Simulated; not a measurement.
Functionals compared on the (11-1) surface of monoclinic HfO2 in its 1x1 cell (cut with top plane 2 O, bottom plane 2 O), relaxed from an ideal cut (the real face may reconstruct), outermost plane spacing 0.17 Å in the ideal cut (one of several cuts of this face), with 1 Hf a cell over the bulk's ratio, in the program (plane waves, PAW). The structure was relaxed with PBE; the other rows are single points on it, each with its references at the same level. Cutoff 420 eV (500 eV for r2SCAN). Ionisation potential less electron affinity is the bulk band gap; PBE's edges come from a band calculation, the others move with the bulk's levels on the slab's mesh.

Slab: 46 atoms, Hf16O30, 11.3 Å thick at the start; k 4x4x1, smearing 0.025 eV, dipole-corrected; all atoms relaxed; start symmetry kept, larger cells not searched; no spin, no spin-orbit, no U. These notes are the PBE run's.

```csv
functional,ionisation potential (eV),electron affinity (eV),gap of the slab on its k-mesh (eV),highest filled level below the top vacuum level (eV),rough cost of the single point
PBE,7.20,3.16,0.28,3.26,–
RPBE,7.12,2.99,0.33,3.13,very roughly 7 core-minutes
r2SCAN,?,?,?,?,very roughly 13 core-minutes
```

Q: Fill in the missing entries.

A: 
- r2SCAN, ionisation potential (eV): 7.60
- r2SCAN, electron affinity (eV): 3.06
- r2SCAN, gap of the slab on its k-mesh (eV): 0.45
- r2SCAN, highest filled level below the top vacuum level (eV): 3.32

The program is a first-principles code.
